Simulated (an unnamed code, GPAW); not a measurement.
An unnamed-code input for a self-consistent single point of LaSi3Os (I4mm, 5 atoms in the cell) (DFT, LDA (PW92), plane waves, PAW files made with PBE):

Unnamed-code input:
```yaml
crystal:
  lattice:
    - [-2.142935, 2.142935, 4.989945]
    - [2.142935, -2.142935, 4.989945]
    - [2.142935, 2.142935, -4.989945]
  atoms:
    - { symbol: La, position: [0.998560, 0.998560, 0.000000] }
    - { symbol: Si, position: [0.419250, 0.419250, 0.000000] }
    - { symbol: Si, position: [0.260420, 0.760420, 0.500000] }
    - { symbol: Si, position: [0.760420, 0.260420, 0.500000] }
    - { symbol: Os, position: [0.655350, 0.655350, 0.000000] }
basis:
  ecutwfc: 420.0
kpoints:
  mp_grid:
    grid: [8, 8, 8]
hamiltonian:
  xc: lda
  pseudopotentials:
    paw: { folder: ./paw }
    kind: paw
scf:
  occupations:
    method: gaussian
    width: 0.1
output:
  forces: true
  eigenvalues: true
  stress: true
```

### Question
Write the same calculation as an input for GPAW.

### Answer
One input that does it (others would too):

```python
from ase import Atoms
from ase.units import GPa
from gpaw import GPAW, PW

atoms = Atoms(['La', 'Si', 'Si', 'Si', 'Os'],
              cell=[[-2.142935, 2.142935, 4.989945],
                    [2.142935, -2.142935, 4.989945],
                    [2.142935, 2.142935, -4.989945]],
              scaled_positions=[[0.998560, 0.998560, 0.000000],
                                [0.419250, 0.419250, 0.000000],
                                [0.260420, 0.760420, 0.500000],
                                [0.760420, 0.260420, 0.500000],
                                [0.655350, 0.655350, 0.000000]],
              pbc=True)

calc = GPAW(mode=PW(800),
            xc='LDA',
            kpts={'size': (8, 8, 8), 'gamma': True},
            occupations={'name': 'methfessel-paxton', 'width': 0.1, 'order': 0},
            nbands=-9,
            convergence={'density': 1e-05},
            symmetry={'symmorphic': False, 'tolerance': 0.0005},
            maxiter=120,
            txt='-')

atoms.calc = calc

energy = atoms.get_potential_energy()
print('Energy (eV):', round(energy, 6))
forces = atoms.get_forces()
print('Forces (eV/Ang):')
print(forces.round(5))
stress = atoms.get_stress()
print('Stress (GPa, Voigt):', (stress / GPa).round(4))
```

Basis, cutoffs, solver keys and any potentials are the target program's own. This input uses DFT LDA (Perdew-Wang 92), plane waves, GPAW PAW datasets LDA (gpaw-data 1.0.1). LDA parametrisations can differ slightly between programs.

The starting cell comes from a database of computed structures (which also holds hypothetical and non-ambient phases and stackings), without a prior relaxation at this level.
